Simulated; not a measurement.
## Unnamed-code run on WCl6 (R3, 7 atoms in the cell): self-consistent single point

Computed with PBEsol, default PAW files made with PBE (plane waves; the unnamed code).

Input:

Unnamed-code input:
```yaml
crystal:
  lattice:
    - [3.13336400, 1.80904800, 5.69867500]
    - [-3.13336400, 1.80904800, 5.69867500]
    - [0.00000000, -3.61809600, 5.69867500]
  atoms:
    - { symbol: W, position: [0.00292500, 0.00292500, 0.00292500] }
    - { symbol: Cl, position: [0.91809000, 0.62370000, 0.22480000] }
    - { symbol: Cl, position: [0.08191000, 0.37630000, 0.77520000] }
    - { symbol: Cl, position: [0.22480000, 0.91809000, 0.62370000] }
    - { symbol: Cl, position: [0.77520000, 0.08191000, 0.37630000] }
    - { symbol: Cl, position: [0.62370000, 0.22480000, 0.91809000] }
    - { symbol: Cl, position: [0.37630000, 0.77520000, 0.08191000] }
basis:
  ecutwfc: 420.0
kpoints:
  mp_grid:
    grid: [4, 4, 4]
hamiltonian:
  xc: pbesol
  pseudopotentials:
    kind: paw
scf:
  occupations:
    method: fixed
output:
  forces: true
  eigenvalues: true
  stress: true
```

Output, abridged:

```
WARN dft: RAYON_NUM_THREADS=1 ignored (pool sized by the plan → 1); use --threads N
Pseudopotentials: kind: paw
Pseudopotential: W, paw, valence charge 14
Pseudopotential: Cl, paw, valence charge 7
Crystal: 7 atoms, lattice volume = 193.814 Å³
Basis set: ecut = 420 eV, 3805 PW (Γ), exchange–correlation on 96×96×96 points (8 copies of the dense FFT grid, shifted against one another)
Bands: 35, of which v1, the nominal top of the filled ones, is band 28 counted from 1 (27 counted from 0)
Symmetry: 3 space group operations
Space group: R3 (ITA 146), of the structure as read, at distance tolerance 5.8e-5 Å
k-points: 14 of 64 (time reversal used)
PAW frozen core: W, regenerated for the run's functional, and the local potential with it
PAW frozen core: Cl, regenerated for the run's functional, and the local potential with it
Initial density: superposition of atomic densities (neutral atoms: chi_scale 0, normalization atom), corrected by the library's trained network
Initial wavefunctions: pseudopotential atomic-orbital guess
Eigensolver: davidson
Functional: x = pbesol(κ = 0.804, μ = 0.12345679012345678), c = pbesol(β = 0.046)
SCF iter   1: F=—  HF=-16627.319161 eV  |F-HF|=—  |Δ(HF+E_count)|=         —  Δρ=5.22e-3  dr2=1.17e-1  ethr=1.77e-3  ⟨swp⟩=4.2  Hψ=1797  notcnv=0  defer=56
all-band conjugate gradients solve this SCF's bands
preconditioner: auto → Resta (q_TF=auto, 2.218 Å⁻¹)
SCF iter   2: F=—  HF=-16627.305877 eV  |F-HF|=—  |Δ(HF+E_count)|=   1.33e-2  Δρ=2.50e-3  dr2=2.98e-2  ethr=2.09e-4  ⟨swp⟩=3.0  Hψ=832  notcnv=0  defer=68
SCF iter   3: F=—  HF=-16627.301990 eV  |F-HF|=—  |Δ(HF+E_count)|=   3.89e-3  Δρ=1.01e-3  dr2=2.22e-3  ethr=5.32e-5  ⟨swp⟩=2.0  Hψ=744  notcnv=0  defer=68
SCF iter   4: F=—  HF=-16627.302232 eV  |F-HF|=—  |Δ(HF+E_count)|=   2.42e-4  Δρ=1.80e-4  dr2=6.80e-5  ethr=3.96e-6  ⟨swp⟩=2.0  Hψ=750  notcnv=0  defer=68
SCF iter   5: F=—  HF=-16627.302367 eV  |F-HF|=—  |Δ(HF+E_count)|=   1.36e-4  Δρ=4.84e-5  dr2=6.17e-6  ethr=1.21e-7  ⟨swp⟩=2.0  Hψ=792  notcnv=0  defer=31
SCF iter   6: F=—  HF=-16627.302375 eV  |F-HF|=—  |Δ(HF+E_count)|=   7.27e-6  Δρ=1.92e-5  dr2=1.07e-6  ethr=1.10e-8  ⟨swp⟩=2.0  Hψ=714  notcnv=0  defer=31
SCF iter   7: F=—  HF=-16627.302375 eV  |F-HF|=—  |Δ(HF+E_count)|=   8.49e-7  Δρ=6.78e-6  dr2=1.52e-7  ethr=1.92e-9  ⟨swp⟩=2.0  Hψ=699  notcnv=0  defer=31
SCF iter   8: F=-16627.302376 eV  HF=-16627.302376 eV  |F-HF|=1.91e-8  |Δ(HF+E_count)|=   2.26e-7  Δρ=1.81e-6  dr2=1.35e-8  ethr=1.79e-10  ⟨swp⟩=12.7  Hψ=2493  notcnv=0
SCF 1 converged in 8 iterations: F = -16627.302376 eV  dr2 = 1.35e-8
SCF converged after 8 iterations
Free energy (F): -16627.302376 eV
Harris-Foulkes:  -16627.302376 eV  (|F-HF|=1.91e-8)
Internal energy: -16627.302376 eV  (E = F + TS)
E sigma→0 (E₀):  -16627.302376 eV
Fermi energy:    1.500443 eV
--- Per-component energies (eV) ---
  E_band       = -528.762623
  E_kinetic    = 1403.328869
  E_local      = -3665.567911  (includes V_loc(G=0)·N_el)
  E_nonlocal   = 174.542175
  E_hartree    = 1312.122076
  E_xc         = -893.974757
  E_vxc        = -957.258870  (∫ρ·V_xc dr)
  E_paw        = -12284.447671  (= ΣΔE_a)
  E_vpaw       = -108.053561  (= ΣTr[D̂ρ^β])
  E_aug_tail   = 0.000509  (compensation charges beyond the density's cutoff)
  E_ewald      = -2673.998051
  E_core_change = 0.692385  (= ΣΔE_core)
  E_smearing   = -0.000000  (= −TS)
  E_closure    = -0.000000  (closes the sum)
  Σ components = -16627.302376   (vs F -16627.302376, Δ=0.00e0)
--- Forces (eV/Å), atoms counted from 1 ---
  atom   1  W     -0.00000000     0.00000000    -0.97006380
  atom   2  Cl    -0.22014475     0.38901986     0.35505191
  atom   3  Cl     0.05568178    -0.09773592    -0.03169797
  atom   4  Cl    -0.22682870    -0.38516087     0.35505191
  atom   5  Cl     0.05680090     0.09708979    -0.03169797
  atom   6  Cl     0.44697345    -0.00385898     0.35505191
  atom   7  Cl    -0.11248268     0.00064613    -0.03169797
  max |Σ_I F_I| component: 1.96e-6 eV/Å
--- Stress (GPa, compression-positive) ---
       -1.337176       0.000000      -0.000000
       -0.000000      -1.337176      -0.000000
       -0.000000      -0.000000      -1.438255
  P = ⅓ Tr σ = -1.3709 GPa (-13.709 kbar)
  The stress holds the Pulay correction. Without it, at fixed plane waves, as pw.x and ABINIT print it: P = -1.3790 GPa
--- Band table (eV; the first three rows and the last of 14) ---
  k-point 0: bands = ["-73.3138", "-37.4351", "-37.4351", "-37.4315", "-12.8402", "-12.0075", "-12.0075", "-11.6635", "-11.5367", "-11.5367", "-2.8564", "-2.2581", "-2.2581", "-2.0136", "-1.7566", "-1.7566", "-1.0551", "-1.0551", "-0.8342", [...]
  k-point 1: bands = ["-73.3138", "-37.4351", "-37.4351", "-37.4315", "-12.7569", "-12.0301", "-12.0207", "-11.6660", "-11.5997", "-11.5520", "-2.7787", "-2.3156", "-2.2360", "-1.9613", "-1.7775", "-1.7150", "-1.1287", "-0.8316", "-0.6829", [...]
  k-point 2: bands = ["-73.3138", "-37.4351", "-37.4351", "-37.4315", "-12.6525", "-12.0706", "-12.0351", "-11.7115", "-11.6225", "-11.5666", "-2.7207", "-2.3762", "-2.2531", "-1.9075", "-1.5715", "-1.4638", "-1.2938", "-0.8849", "-0.5637", [...]
  k-point 13: bands = ["-73.3138", "-37.4351", "-37.4351", "-37.4315", "-12.7002", "-11.9964", "-11.9964", "-11.8615", "-11.5506", "-11.5506", "-2.6063", "-2.3488", "-2.3488", "-1.6712", "-1.6079", "-1.6079", "-0.8653", "-0.8653", "-0.7410", [...]
```

The run converged in 8 iterations.

The starting cell comes from a database of computed structures (which also holds hypothetical and non-ambient phases and stackings), without a prior relaxation at this level. Its lattice was rescaled by up to half a per cent. One atom was moved a little off its site on purpose. Spin-orbit coupling is off. The unnamed code's pressure includes its estimate of the finite-basis (Pulay) stress.
